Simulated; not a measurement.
## Formation energies nitrides: HSE06 from PBE

Each is the energy of the compound less that of its elements in their usual solids (graphite, black P, α-B, solid Br, I and Hg) or diatomic gases, per atom. Values in eV/atom. Rows that turn metallic or change their spin order or moment between the two levels are left out.

Plane-wave PAW calculations with the program, its PAW set soft_1, cutoff 420 eV. The structures are at rest with PBE; other levels are single points on them. HSE06 runs on coarser k-point meshes, mended by the PBE difference between the two meshes. Neutral cells; Fermi-Dirac smearing of at most 0.10 eV in the solids, energies taken to zero width. The lattices are those relaxed with PBE, so at other levels the solids can be strained, which adds to the spread. A dispersion term (D3(BJ), or D4 for r2SCAN) was computed beside these levels and is taken off wherever the name lacks it. No zero-point or thermal terms. The runs are scalar-relativistic, without spin-orbit coupling. † marks rows with a model cell or a structure that isn't matched here to a measured phase.
- An elemental reference solid (such as Al or Ga), not the nitride itself, is metallic, where a hybrid on a coarse mesh is less sure (row 1; row 2; row 5; row 6; row 7; row 8).

| system | spin state with PBE | PBE | HSE06 |
|---|---|---|---|
| 1. AlN (zinc blende) | solids without spin | -1.35 | (withheld) |
| 2. GaN (zinc blende) | solids without spin | -0.44 | -0.54 |
| 3. Ge3N4 (Fd-3m) † | solids without spin | 0.10 | 0.04 |
| 4. Si2GeN4 (spinel) † | solids without spin | -0.62 | -0.74 |
| 5. BeSnN2 (Pna2₁) † | solids without spin | -0.31 | -0.37 |
| 6. ScAl3N4 (P3m1) † | solids without spin | -1.37 | -1.50 |
| 7. GaN (wurtzite) | solids without spin | -0.44 | -0.55 |
| 8. GaN (Pm-3n) † | solids without spin | -0.31 | -0.41 |

Question: Fit a straight line of the HSE06 value against the PBE value to the complete rows and predict the withheld entry.

Answer: With x = the PBE value and y = the HSE06 value, the seven complete rows give Σx = -3.39, Σy = -4.07, Σx² = 2.8507, Σxy = 3.2392. The slope is b = (nΣxy − ΣxΣy)/(nΣx² − (Σx)²) = 1.049 and the intercept a = (Σy − bΣx)/n = -0.073 eV/atom. The fitted rows themselves scatter about the line by 0.02 eV/atom (root mean square; median size 0.01), most for row 5 (0.03). For row 1, x = -1.35 gives y = -0.073 + (1.049) × (-1.35) = -1.49 eV/atom. The run itself gives -1.48 eV/atom, so the line misses by 0.01 eV/atom.
